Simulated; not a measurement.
The parent structure is InSe in the beta-GaS type structure (space group P6_3/mmc, No. 194; layered, stacked along the Cartesian z axis).

```xyz
8
Lattice="3.9529 0.0000 0.0000 -1.9765 3.4233 0.0000 0.0000 0.0000 16.3089" Properties=species:S:1:pos:R:3 pbc="T T T"
In     0.0000     2.2822    10.8569
In     1.9765     1.1411     2.7024
In     1.9765     1.1411     5.4520
In     0.0000     2.2822    13.6064
Se     0.0000     2.2822     1.4086
Se     1.9765     1.1411     9.5631
Se     1.9765     1.1411    14.9002
Se     0.0000     2.2822     6.7458
```

Method: PBEsol-D3(BJ) (PAW; 420 eV plane waves; no SOC).

Base values:

- Lattice parameter a: 3.953 Å

One thing is altered: Sb takes the place of In on all its sites; the structure is relaxed again.

Tabulated Pauling electronegativity and covalent radius: In 1.78, 1.42 Å; Sb 2.05, 1.39 Å.

Task: Predict the new lattice parameter a.

Result: The lattice parameter a falls by 0.419 Å to 3.534 Å.

Stability against distortions was not tested. As relaxed here, SbSe is a hypothetical phase, not in the database extracts checked. All final runs are without spin polarisation. SbSe changed shape or symmetry markedly on relaxing and may have left the parent's structure type.
